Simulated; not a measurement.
## Cubic perovskite CsCdF3: properties by level of theory

```tsv
level (code)	lattice parameter a (Å)	enthalpy of formation (eV/atom)
PBE	4.554	-2.443
PBE-D4	(withheld)	(withheld)
rVV10	(withheld)	(withheld)
```

### Question
Complete the blanks.

### Answer

- PBE-D4, lattice parameter a (Å): 4.526
- PBE-D4, enthalpy of formation (eV/atom): -2.478
- rVV10, lattice parameter a (Å): 4.512
- rVV10, enthalpy of formation (eV/atom): -2.612

Caveats: the relaxation could not lower the start's symmetry, so the cell can be a saddle point above a distorted one (PBE, PBE-D4, rVV10). The enthalpies of formation are static-lattice values at 0 K, against bcc Cs, hcp Cd and F2 gas; a second code gives them lower by about 0.08 eV per F atom. The program's density-functional and Hartree–Fock values are scalar-relativistic unless marked +SOC, with PAW data made under PBE.
